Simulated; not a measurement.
A set of related cells and their spacing of layers.

Cell A: BN (P6₃/mmc), 4 atoms in the cell, k-point mesh 18×18×6 on the run's own vectors.
```
CELL_PARAMETERS angstrom
      2.50645     0.00000     0.00000
     -1.25322     2.17065     0.00000
      0.00000     0.00000     6.61695
ATOMIC_POSITIONS crystal
  B  0.66667 0.33333 0.75000
  N  0.33333 0.66667 0.75000
  N  0.66667 0.33333 0.25000
  B  0.33333 0.66667 0.25000
```

Cell B: B8HN8 (P3m1), 17 atoms in the cell; this is a structure built by hand that this text hasn't matched to a measured one; it has an odd number of electrons and was run with no starting moments set, and so run it has partly filled levels with PBE (a spin-polarised state may differ); k-point mesh 8×8×5 on the run's own vectors.
```yaml
crystal:
  lattice:
    - [5.02564, 0.00000, 0.00000]
    - [-2.51282, 4.35233, 0.00000]
    - [0.00000, 0.00000, 6.91279]
  atoms:
    - { symbol: B, position: [0.16732, 0.83268, 0.99279] }
    - { symbol: N, position: [0.49822, 0.99643, 0.99594] }
    - { symbol: N, position: [0.16667, 0.83333, 0.46123] }
    - { symbol: B, position: [0.49949, 0.99899, 0.45847] }
    - { symbol: B, position: [0.66535, 0.83268, 0.99279] }
    - { symbol: N, position: [0.00000, 0.00000, 0.98583] }
    - { symbol: N, position: [0.66666, 0.83333, 0.46123] }
    - { symbol: B, position: [0.00000, 0.00000, 0.46161] }
    - { symbol: B, position: [0.66667, 0.33333, 0.95974] }
    - { symbol: N, position: [0.00357, 0.50178, 0.99594] }
    - { symbol: N, position: [0.66667, 0.33333, 0.45678] }
    - { symbol: B, position: [0.00101, 0.50051, 0.45847] }
    - { symbol: B, position: [0.16732, 0.33465, 0.99279] }
    - { symbol: N, position: [0.49822, 0.50178, 0.99594] }
    - { symbol: N, position: [0.16667, 0.33334, 0.46123] }
    - { symbol: B, position: [0.49949, 0.50051, 0.45847] }
    - { symbol: H, position: [0.66667, 0.33333, 0.76919] }
```

Computed with an electronic-structure code (plane waves, PAW), the program's default PAW set. Each column's cells are at rest at that level. Cells are local rest points, mostly with their start's symmetry. Larger cells are relaxed on a coarser mesh till forces fall under 0.03 eV/Å, which some starts already meet. The meshes named are those of the closing points. For stacks the gap between the facing planes of neighbouring layers, for slabs the distance of the two top planes (atoms within 0.45 Å in height make one plane), for layered crystals the repeat, here the cell height per layer. In B this is the mean of two unequal gaps, the wider of which holds the H atom, bound to a boron.

Values (Å):

| cell | PBE+D3(BJ) | r2SCAN+D4 (own geometry) |
|---|---|---|
| A | 3.31 (repeat) | 3.30 (repeat) |
| B | 3.46 (repeat) | 3.45 (repeat) |

With PBE+D3(BJ) the value of B exceeds that of A by 0.15 Å. With r2SCAN+D4 (own geometry) the value of B exceeds that of A by 0.15 Å.

The program is a code for electronic structure.
